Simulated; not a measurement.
Smallest direct gap on the k points sampled of SiS2 (I-42d, No. 122, 6 atoms in the cell; start COD 1528804; the formula has other measured phases) at several levels of theory

No measured value is used here.

```json
[
 {"level (code)": "PBEsol", "value (eV)": "2.96", "cell (Å³/atom)": "21.34"},
 {"level (code)": "r²SCAN", "value (eV)": "3.45", "cell (Å³/atom)": "21.34"},
 {"level (code)": "r²SCAN+rVV10", "value (eV)": "3.47", "cell (Å³/atom)": "21.69"},
 {"level (code)": "HSE06", "value (eV)": "4.07", "cell (Å³/atom)": "21.34"},
 {"level (code)": "G0W0@PBEsol", "value (eV)": "4.40", "cell (Å³/atom)": "21.34"}
]
```

At these levels the smallest gap is indirect and lower: PBEsol 2.83, r²SCAN 3.30, r²SCAN+rVV10 3.32, HSE06 3.96, G0W0@PBEsol 4.28 eV. Computed values are for a static lattice.  G0W0@PBEsol: the correction to the complete basis was taken at k points off the band edges. Values are at the measured cell; r²SCAN+rVV10 at the level's own equilibrium cell. Cutoffs and k meshes differ between the levels. The program's density-functional and Hartree–Fock values are scalar-relativistic unless marked +SOC, with PAW data made under PBE.

The program is a first-principles code.
